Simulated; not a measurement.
Antifluorite Be₂C, treated with PBEsol (plane waves, PAW).

Run with plane-wave cutoff 520 eV, 14×14×14 k mesh, scalar-relativistic PAW data made under PBE.

Cell (measured lattice):

```xyz
3
Lattice="0.0000 2.1700 2.1700 2.1700 0.0000 2.1700 2.1700 2.1700 0.0000" Properties=species:S:1:pos:R:3 pbc="T T T"
Be     1.0850     1.0850     1.0850
Be     3.2550     3.2550     3.2550
C      0.0000     0.0000     0.0000
```

Question: What does this level give for the Poisson ratio, Young modulus, elastic constant C11, elastic constant C44 and elastic constant C12?

Answer: 
- Poisson ratio: 0.077
- Young modulus: 486 GPa
- elastic constant C11: 556 GPa
- elastic constant C44: 198 GPa
- elastic constant C12: 9.41 GPa

Note: the cell isn't this level's own, so it is under some stress, which shifts stiffness and frequencies.

Elastic constants are with the ions relaxed.

Computed values are for the static lattice.

The result took around 40 core-seconds (rough).

The program is an electronic-structure code.
